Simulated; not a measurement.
(Cu,Ag)GaSe2 alloys, chalcopyrite start, 16-atom cells

Cells and atoms relaxed. Order is of the mixed sites (0 as the average of a random alloy, negative unlike neighbours favoured). With only four mixed sites a cell, every row is a periodic, ordered arrangement. Rows 1 and 2 are the same arrangement up to symmetry, and so are rows 3 to 5, so their equal values say nothing about the effect of ordering. Enthalpies are against end members in the chalcopyrite type.

Calculation: PBE (plane waves to 420 eV, PAW). Spin–orbit coupling is left out; PBE gaps are too small against experiment.

```json
[
 {"site fractions": "(1) Cu 0.500, Ag 0.500", "space group": "P222_1", "order in the first shell": "0.00", "volume (Å³/atom)": "24.16", "mixing enthalpy (meV a site of the first mixed sublattice)": "49", "PBE gap (eV)": "0.03"},
 {"site fractions": "(2) Cu 0.500, Ag 0.500", "space group": "P222_1", "order in the first shell": "0.00", "volume (Å³/atom)": "24.16", "mixing enthalpy (meV a site of the first mixed sublattice)": "49", "PBE gap (eV)": "0.03"},
 {"site fractions": "(3) Cu 0.750, Ag 0.250", "space group": "P-4", "order in the first shell": "-0.33", "volume (Å³/atom)": "23.40", "mixing enthalpy (meV a site of the first mixed sublattice)": "32", "PBE gap (eV)": "0.00"},
 {"site fractions": "(4) Cu 0.750, Ag 0.250", "space group": "P-4", "order in the first shell": "-0.33", "volume (Å³/atom)": "23.40", "mixing enthalpy (meV a site of the first mixed sublattice)": "32", "PBE gap (eV)": "0.00"},
 {"site fractions": "(5) Cu 0.750, Ag 0.250", "space group": "P-4", "order in the first shell": "-0.33", "volume (Å³/atom)": "23.40", "mixing enthalpy (meV a site of the first mixed sublattice)": "32", "PBE gap (eV)": "0.00"}
]
```
